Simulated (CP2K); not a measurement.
Short convergence ladders for ZrCl₂ (R3m, 3 atoms in the cell)

```
ZrCl2
1.0
    6.92219     0.00000     0.00000
    6.08985     3.29097     0.00000
    6.08985     1.54023     2.90829
Zr Cl
1 2
Direct
  0.00258   0.00258   0.00258
  0.41911   0.41911   0.41911
  0.24771   0.24771   0.24771
```

Base method: PBEsol, GPW, DZVP-MOLOPT-SR-GTH basis, GTH-PBE potentials (GTH_POTENTIALS) in CP2K 2026.2.

Base settings: CUTOFF = 500 Ry; REL_CUTOFF = 50 Ry; SMEAR/METHOD = FERMI_DIRAC; ELECTRONIC_TEMPERATURE = 580.23 K; KPOINTS/SCHEME = MONKHORST-PACK 3 3 3; XC_FUNCTIONAL = PBE:PBESOL; Zr/BASIS_SET = DZVP-MOLOPT-SR-GTH-q12; Zr/POTENTIAL = GTH-PBE-q12; Cl/BASIS_SET = DZVP-MOLOPT-SR-GTH-q7; Cl/POTENTIAL = GTH-PBE-q7.

Core times come from one kind of shared machine, to one figure; runs under 30 s give none.

**The setting basis**

Level: DFT PBEsol, GPW, GTH-PBE potentials, from GTH_POTENTIALS for the two MOLOPT-SR sets and from POTENTIAL_UZH for the three MOLOPT-PBE sets.

Moved along: Zr/BASIS_SET, Cl/BASIS_SET, and with them the potential file, so differences between the two families of sets need not come from the basis alone.

The second cell is the first with its lattice scaled by 0.98.

The mesh stays at the base's, so the ladder's end is converged at best in this setting alone.

The sets are ordered by size and need not be nested.

Only quantities that move along the ladder and can be compared are tabulated; the gap is left out on so coarse a mesh.

```tsv
basis (functions)	energy of the compressed cell less the first (meV/atom)	pressure (GPa)	largest difference of a force vector from the last step's (eV/Å)	core time / last (rough)
SZV-MOLOPT-SR-GTH-q12; SZV-MOLOPT-SR-GTH-q7 (18)	63.67	4.58	1.138	0.3
DZVP-MOLOPT-PBE-GTH-q12; DZVP-MOLOPT-PBE-GTH-q7 (52)	14.82	-0.90	0.067	0.7
DZVP-MOLOPT-SR-GTH-q12; DZVP-MOLOPT-SR-GTH-q7 (52)	6.59	-1.77	0.005	0.6
TZVP-MOLOPT-PBE-GTH-q12; TZVP-MOLOPT-PBE-GTH-q7 (69)	14.00	-0.98	0.046	1.0
TZV2P-MOLOPT-PBE-GTH-q12; TZV2P-MOLOPT-PBE-GTH-q7 (100)	11.83	-1.20	0.000	1
```

Coarsest basis (functions) that holds the pressure within 1 GPa of the last step, with all finer ones: DZVP-MOLOPT-PBE-GTH-q12; DZVP-MOLOPT-PBE-GTH-q7 (52); the step before is off by 5.8 GPa.

Coarsest basis (functions) that holds the forces within 0.02 eV/Å: not settled: the last two steps still differ by 0.046 eV/Å, over half the tolerance, so the ladder does not show it.

Coarsest basis (functions) that holds the energy of the compressed cell less the first within 2 meV/atom: not settled: the last two steps still differ by 2.2 meV/atom, over half the tolerance, so the ladder does not show it.

**The setting rel cutoff**

The mesh stays at the base's, so the ladder's end is converged at best in this setting alone.

Only quantities that move along the ladder and can be compared are tabulated; the gap is left out on so coarse a mesh.

```csv
REL_CUTOFF,free energy less the last step's (meV/atom),pressure (GPa),largest difference of a force vector from the last step's (eV/Å),core time / last (rough)
10 Ry,-410.27,5.43,0.368,0.3
20 Ry,-36.82,-0.39,0.081,0.3
30 Ry,-2.13,-1.67,0.013,0.4
40 Ry,0.05,-1.77,0.000,0.5
50 Ry,0.00,-1.77,0.000,0.6
80 Ry,0.00,-1.77,0.000,0.9
100 Ry,0.00,-1.77,0.000,1
```

Coarsest REL_CUTOFF that holds the free energy within 0.5 meV/atom of the last step, with all finer ones: 40 Ry; the step before is off by 2.1 meV/atom.

Coarsest REL_CUTOFF that holds the forces within 0.005 eV/Å of the last step, with all finer ones: 40 Ry; the step before is off by 0.013 eV/Å.

Coarsest REL_CUTOFF that holds the pressure within 0.2 GPa of the last step, with all finer ones: 30 Ry, at about 0.4 of the last step's time; the step before is off by 1.4 GPa.

On the base run: the starting cell comes from a database of computed structures (which also holds hypothetical and non-ambient phases and stackings), without a prior relaxation at this level. Its lattice was rescaled by up to half a per cent. One atom was moved a little off its site on purpose. Values carry the incompleteness of an atom-centred basis. The potentials were made for another functional than the one used.
